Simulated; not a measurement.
Diamond-structure Si, strained to I4_1/amd, PBEsol with spin-orbit coupling, rigid bands run with an electronic-structure code: Condition of this run: biaxial stress xx = yy = 2 GPa (compression positive) (the target of the relaxation). band gap 0.31 eV, N_c = 1.95e19 cm⁻³ and N_v = 1.07e19 cm⁻³ at 300 K, conductivity masses along z (a = (0.00, 2.69, 2.74) Å; b = (2.69, 0.00, 2.74) Å; c = (2.69, 2.69, 0.00) Å) of 0.210 mₑ (electrons) and 0.327 mₑ (holes). Take k_BT = 0.02585 eV.

Q: Find the intrinsic carrier density and the intrinsic Fermi level.

A: n_i = √(N_c N_v) exp(−E_g/2k_BT) = 1.44e19 × exp(−6.00) = 3.6e16 cm⁻³. The level lies (k_BT/2) ln(N_v/N_c) = -8 meV from mid-gap (positive towards the conduction band). Each 0.1 eV added to the gap lowers n_i by a factor of 6.9.

Q: What thermal injection velocity √(2k_BT/πm) limits a ballistic channel along the direction named?

A: 1.17e7 cm/s for electrons and 9.41e6 cm/s for holes, a ratio of √(m_h/m_e) = 1.25, for dilute carriers.

Rigid, parabolic bands with the computed gap, which PBEsol puts well below silicon's real one, so the intrinsic density comes out far too high; masses take one relaxation time for all states.
